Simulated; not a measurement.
```xyz
8
Lattice="4.6987 0.0000 0.0000 -2.3493 4.0692 0.0000 0.0000 0.0000 15.3881" Properties=species:S:1:pos:R:3 pbc="T T T"
Sn     0.0000     0.0000    -0.0064
Sn     0.0000     0.0000     2.8917
Sn     0.0000     5.4256     3.8535
Sn     0.0000     5.4256     6.7258
Sn     0.0000     2.7128     7.6876
Sn     0.0000     2.7128    10.5857
Sn     0.0000     5.4256    11.5476
Sn     0.0000     5.4256    14.4198
```

Methods: PBE (plane waves to 420 eV, PAW); HSE06 (plane waves to 420 eV, PAW). Geometries and values that name no level are of the first. No spin–orbit coupling. Its k-point mesh 12×12×3, Fermi–Dirac width 0.01 eV. HSE06 ran on meshes of its own (6×6×2); its edges and gaps are taken over the mesh and over extra points off it, mostly where PBE has its edges.

Which polytype is this, and how does it compare with the cubic form?

Sn 4H (hchc), stacking ACBC, hexagonality 50 %, space group P6_3/mmc (a stacking that need not occur in nature); +8.4 meV/atom against 3C, layer spacing over a = 0.8187 (ideal 0.8165), PBE gap 0.00 eV, HSE06 gap 0.00 eV.
